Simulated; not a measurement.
## Rh, element substitutions

Base system: Rh in the fcc (Cu type) structure (space group Fm-3m, No. 225; a = 3.780 Å).

Each row replaces one element on all its sites; cell and atoms are relaxed.

Computed with PBEsol (PAW; 420 eV plane waves; no spin-orbit coupling).

For the base:

```
Item                  Result
-------------------  -------
Lattice parameter a  3.780 Å
```

### Question
The aim is a lattice parameter a between 2.857 Å and 3.204 Å. Which of these changes reaches it?
A) Rh → P
B) Rh → Ag
C) Rh → Ru
D) Rh → C

### Answer
D, Rh → C. It gives 3.036 Å; Rh → P gives 3.823 Å; Rh → Ag gives 4.054 Å; Rh → Ru gives 3.769 Å. Changes not listed may reach it too

Swap products start from the parent's structure and symmetry; they can be hypothetical, and stability was not tested. All were run without spin polarisation.
